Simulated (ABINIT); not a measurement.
A self-consistent single point of Mg2Ge (Fm-3m, 3 atoms in the cell) with ABINIT

Method: LDA (PW92), norm-conserving pseudopotentials (PseudoDojo nc-sr-04 LDA standard) (plane waves; ABINIT).

Input:

```
# Mg2Ge, PseudoDojo nc-sr-04 LDA standard
pp_dirpath "./"
pseudos "Mg.upf, Ge.upf"
acell 4.5032731756 4.5032731756 4.5032731756 Angstrom
rprim
        -0.0000000000    0.7071067812    0.7071067812
         0.7071067812    0.0000000000    0.7071067812
         0.7071067812    0.7071067812   -0.0000000000
natom 3
ntypat 2
znucl 12 32
typat 1 1 2
xcart
         4.7764425000    4.7764425000    4.7764425000
         1.5921475000    1.5921475000    1.5921475000
         0.0000000000    0.0000000000    0.0000000000
      Angstrom
ecut 84 Ry
occopt 7
tsmear 0.00183747
nband 23
kptopt 1
ngkpt 9 9 9
nshiftk 1
shiftk 0 0 0
nstep 50
tolvrs 1.0e-10
prtwf 0
prtden 0
enunit 2
```

Output, abridged:

```
 Symmetries : space group Fm -3 m (#225); Bravais cF (face-center cubic)

 -outvars: echo values of preprocessed input variables --------
            acell      8.5099530035E+00  8.5099530035E+00  8.5099530035E+00 Bohr
             ecut      4.20000000E+01 Hartree
           enunit           2
              ixc       -1012
         kptrlatt        9    0    0      0    9    0      0    0    9
          kptrlen      7.65895770E+01
            natom           3
            nband          23
            ngfft          50      50      50
             nkpt          35
            nstep          50
             nsym          48
           ntypat           2
           occopt           7
            rprim     -0.0000000000E+00  7.0710678120E-01  7.0710678120E-01
                       7.0710678120E-01  0.0000000000E+00  7.0710678120E-01
                       7.0710678120E-01  7.0710678120E-01 -0.0000000000E+00
          spgroup         225
           tolvrs      1.00000000E-10
           tsmear      1.83747000E-03 Hartree
            typat      1  1  2
             xred      7.5000000000E-01  7.5000000000E-01  7.5000000000E-01
                       2.5000000000E-01  2.5000000000E-01  2.5000000000E-01
                       0.0000000000E+00  0.0000000000E+00  0.0000000000E+00
            znucl       12.00000   32.00000

== DATASET  1 ==================================================================

 Real(R)+Recip(G) space primitive vectors, cartesian coordinates (Bohr,Bohr^-1):
 R(1)=  0.0000000  6.0174455  6.0174455  G(1)= -0.0830917  0.0830917  0.0830917
 R(2)=  6.0174455  0.0000000  6.0174455  G(2)=  0.0830917 -0.0830917  0.0830917
 R(3)=  6.0174455  6.0174455  0.0000000  G(3)=  0.0830917  0.0830917 -0.0830917
 Unit cell volume ucvol=  4.3577919E+02 bohr^3
 Angles (23,13,12)=  6.00000000E+01  6.00000000E+01  6.00000000E+01 degrees

 getcut: wavevector=  0.0000  0.0000  0.0000  ngfft=  50  50  50
         ecut(hartree)=     42.000   => boxcut(ratio)=   2.01478

12 -1012 1 -1 1510                            pspcod,pspxc,lmax,lloc,mmax
     nproj     2     2     0

12 -1012 2 -1 1524                            pspcod,pspxc,lmax,lloc,mmax
     nproj     2     2     2

   1.65801114E+03                                ecore*ucvol(ha*bohr**3)

_setup2: Arith. and geom. avg. npw (full set) are    5664.934    5664.917

--- !BeginCycle
solver: {iscf: 7, nstep: 50, nline: 4, wfoptalg: 0, }
tolerances: {tolvrs: 1.00E-10, }
...

     iter   Etot(hartree)      deltaE(h)  residm     vres2
 ETOT  1  -206.48767274367    -2.065E+02 8.596E-01 6.743E+01
 ETOT  2  -207.78596281842    -1.298E+00 3.389E-02 3.645E+02
 ETOT  3  -207.81459191255    -2.863E-02 9.450E-03 1.202E+02
 ETOT  4  -207.82765230288    -1.306E-02 2.210E-03 4.050E+00
 ETOT  5  -207.82810408749    -4.518E-04 9.800E-04 5.192E-03
 ETOT  6  -207.82810181202     2.275E-06 6.000E-04 2.505E-02
 ETOT  7  -207.82810418156    -2.370E-06 7.235E-04 3.049E-03
 ETOT  8  -207.82810451507    -3.335E-07 5.263E-04 3.364E-05
 ETOT  9  -207.82810451891    -3.841E-09 6.370E-04 5.474E-10
 ETOT 10  -207.82810451891     2.615E-12 2.049E-04 5.278E-11

 At SCF step   10       vres2   =  5.28E-11 < tolvrs=  1.00E-10 =>converged.

 Cartesian components of stress tensor (hartree/bohr^3)
  sigma(1 1)=  6.73191350E-05  sigma(3 2)=  0.00000000E+00
  sigma(2 2)=  6.73191350E-05  sigma(3 1)=  0.00000000E+00
  sigma(3 3)=  6.73191350E-05  sigma(2 1)=  0.00000000E+00

 ----iterations are completed or convergence reached----

 reduced coordinates (array xred) for    3 atoms
       0.750000000000      0.750000000000      0.750000000000
       0.250000000000      0.250000000000      0.250000000000
       0.000000000000      0.000000000000      0.000000000000
 cartesian forces (eV/Angstrom) at end:
    1     -0.00000000000000    -0.00000000000000     0.00000000000000
    2     -0.00000000000000     0.00000000000000    -0.00000000000000
    3      0.00000000000000    -0.00000000000000    -0.00000000000000
 frms,max,avg= 5.8924215E-29 1.1235348E-28   0.000E+00  0.000E+00  0.000E+00 e/A
 length scales=  8.509953003454  8.509953003454  8.509953003454 bohr
              =  4.503273175600  4.503273175600  4.503273175600 angstroms
 Fermi (or HOMO) energy (hartree) =   0.15126   Average Vxc (hartree)=  -0.35228
 Eigenvalues (hartree) for nkpt=  35  k points:
 kpt#   1, nband= 23, wtk=  0.00137, kpt=  0.0000  0.0000  0.0000 (reduced coord)
  -2.62517   -2.62505   -1.42845   -1.42845   -1.42845   -1.42793   -1.42793   -1.42793
  -0.72741   -0.72741   -0.72741   -0.72665   -0.72665   -0.21358    0.14743    0.14743
   0.14743    0.18132    0.25069    0.25069    0.25069    0.36806    0.37502
      occupation numbers for kpt#   1
   2.00000    2.00000    2.00000    2.00000    2.00000    2.00000    2.00000    2.00000
   2.00000    2.00000    2.00000    2.00000    2.00000    2.00000    1.99682    1.99682
   1.99682    0.00000    0.00000    0.00000    0.00000    0.00000    0.00000
 prteigrs : prtvol=0 or 1, do not print more k-points.

 Fermi (or HOMO) energy (eV) =   4.11605   Average Vxc (eV)=  -9.58601
 Eigenvalues (   eV  ) for nkpt=  35  k points:
 kpt#   1, nband= 23, wtk=  0.00137, kpt=  0.0000  0.0000  0.0000 (reduced coord)
 -71.43442  -71.43123  -38.87019  -38.87019  -38.87019  -38.85584  -38.85584  -38.85584
 -19.79371  -19.79371  -19.79371  -19.77302  -19.77302   -5.81180    4.01177    4.01177
   4.01177    4.93391    6.82175    6.82175    6.82175   10.01543   10.20472
 prteigrs : prtvol=0 or 1, do not print more k-points.

--- !EnergyTerms
comment             : Components of total free energy in Hartree
kinetic             :  1.34408069577533E+02
hartree             :  7.14474904679579E+01
xc                  : -3.68646713176347E+01
Ewald energy        : -1.03143273638964E+02
psp_core            :  3.80470472078625E+00
local_psp           : -1.95003727594305E+02
non_local_psp       : -8.24766966208321E+01
internal            : -2.07828104405458E+02
'-kT*entropy'       : -1.13452368578661E-07
total_energy        : -2.07828104518910E+02
total_energy_eV     : -5.65529032896027E+03
band_energy         : -3.49108358399100E+01
...

-Cartesian components of stress tensor (GPa)         [Pressure= -1.9806E+00 GPa]
- sigma(1 1)=  1.98059700E+00  sigma(3 2)=  0.00000000E+00
- sigma(2 2)=  1.98059700E+00  sigma(3 1)=  0.00000000E+00
- sigma(3 3)=  1.98059700E+00  sigma(2 1)=  0.00000000E+00

 Calculation completed.
```

The run converged in 10 iterations.

The starting cell comes from a database of computed structures (which also holds hypothetical and non-ambient phases and stackings), without a prior relaxation at this level.

Cost on one core of a shared machine: roughly 90 s.
